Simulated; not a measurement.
For GaSe (P-6m2, No. 187), PBEsol (plane waves, PAW) gives:

| Quantity | Value |
|---|---|
| lattice parameter a | 3.747 Å |
| lattice parameter c | 16.342 Å |

Problem. What does r²SCAN-D4 (plane waves, PAW) give for the same quantities?

Solution. 
- lattice constant a: 3.757 Å (grows by 0.3 %)
- lattice parameter c: 16.111 Å (falls by 1.4 %)

Changes are worked out from the printed values.

Unless a cell is named, each level is at its own relaxed cell (PBEsol 24.84, r²SCAN-D4 24.62 Å³/atom).

The program's density-functional and Hartree–Fock values are scalar-relativistic unless marked +SOC, with PAW data made under PBE.
